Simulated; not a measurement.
```
GeSi
1.0
    4.15920     0.00000     0.00000
    0.00000     4.15920     0.00000
    0.00000     0.00000    32.38878
Si Ge
12 12
Direct
  0.00000   0.00000   0.00108
  0.50000   0.00000   0.04060
  0.50000   0.50000   0.08026
  0.00000   0.50000   0.11988
  0.00000   0.00000   0.15945
  0.50000   0.00000   0.19900
  0.50000   0.50000   0.23854
  0.00000   0.50000   0.27808
  0.00000   0.00000   0.31766
  0.50000   0.00000   0.35728
  0.50000   0.50000   0.39693
  0.00000   0.50000   0.43646
  0.00000   0.00000   0.47803
  0.50000   0.00000   0.52188
  0.50000   0.50000   0.56556
  0.00000   0.50000   0.60932
  0.00000   0.00000   0.65309
  0.50000   0.00000   0.69688
  0.50000   0.50000   0.74065
  0.00000   0.50000   0.78445
  0.00000   0.00000   0.82821
  0.50000   0.00000   0.87198
  0.50000   0.50000   0.91566
  0.00000   0.50000   0.95951
```

Methods: PBE (plane waves to 420 eV, PAW); r2SCAN (plane waves to 500 eV, PAW). Geometries and values that name no level are of the first. No spin–orbit coupling; PBE gaps are too small against experiment. Its k-point mesh 8×8×1, Fermi–Dirac width 0.01 eV.

**Question.** This cell holds two materials in layers. Name them, and give its gap.

**Answer.** A (001) superlattice of 6 double layers of Si and 6 of Ge (both in the zinc blende type), in-plane lattice that of Ge strained by +2 %; the cell holds Si12Ge12.
The strain of bulk Si held on this lattice, in plane and along the normal is +7.53 %, then -5.94 % and the strain of bulk Ge held on this lattice, in plane and along the normal is +2.09 %, then -1.58 %. The PBE gap of the superlattice over the mesh and listed points off it comes out as under 0.05 eV and the r2SCAN gap of the superlattice over the mesh and listed points off it is under 0.05 eV.
